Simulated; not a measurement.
Seebeck coefficient (μV/K, mean over directions) of n-type HfS2 (P-3m1) against carrier density, r2SCAN+D4 with spin-orbit coupling, rigid bands. Computed gap 1.43 eV; densities at which minority carriers matter at this gap, or further valleys turn the trend, are left out. Conductivity mass 0.66 mₑ (harmonic mean over directions), N_c = 8.5e19 cm⁻³ at 300 K.

```
electron density  300 K  500 K
----------------  -----  -----
1e16 cm⁻³          -993    [?]
1e17 cm⁻³          -795   -866
1e18 cm⁻³          -596   -668
3e18 cm⁻³           [?]   -573
1e19 cm⁻³          -399    [?]
3e19 cm⁻³          -306   -376
1e20 cm⁻³          -210   -276
3e20 cm⁻³          -133   -189
1e21 cm⁻³           -70   -106
```

### Question
Fill in the missing entries.

### Answer

- 1e16 cm⁻³, 500 K: -1065
- 3e18 cm⁻³, 300 K: -502
- 1e19 cm⁻³, 500 K: -470

Rigid bands with a gap fixed in temperature, one relaxation time for all states, no polarons or phonon drag, and whether or not such doping can be reached. Geometry: cell and atoms relaxed with r2SCAN+D4.

Computed structure with no diffraction record at hand here (it may be known, metastable or hypothetical): HfS2 (P-3m1).
